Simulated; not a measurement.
4 layers of TiS2, started at antiparallel, shifted by (2/3,1/3) (TiS2 octahedral (1T); facing atoms over hollows or bridges)

Level of theory: PBE+D3(BJ) (plane waves to 420 eV, PAW). No spin–orbit coupling; the runs are not spin-polarised. Its k-point mesh 15×15×1, Fermi–Dirac width 0.05 eV. A dipole correction is on.

| Item | Value |
|---|---|
| gap between facing atomic planes | 2.84, 2.83, 2.85 Å |
| step of the vacuum level across the stack (top less bottom) | +0.08 eV |
| work functions of the lower and upper faces | 5.78 and 5.86 eV |

```xyz
12
Lattice="3.3720 0.0000 0.0000 -1.6860 2.9202 0.0000 0.0000 0.0000 38.7400" Properties=species:S:1:pos:R:3 pbc="T T T"
S      1.6860     0.9734     9.4037
Ti     0.0000     0.0000    10.8336
S      0.0000     1.9468    12.2601
S      0.0000     0.0000    15.1035
Ti     1.6860     0.9734    16.5233
S      0.0000     1.9468    17.9529
S      1.6860     0.9734    20.7878
Ti     0.0000     0.0000    22.2068
S      0.0000     1.9468    23.6370
S      0.0000     0.0000    26.4855
Ti     1.6860     0.9734    27.9059
S      0.0000     1.9468    29.3400
```
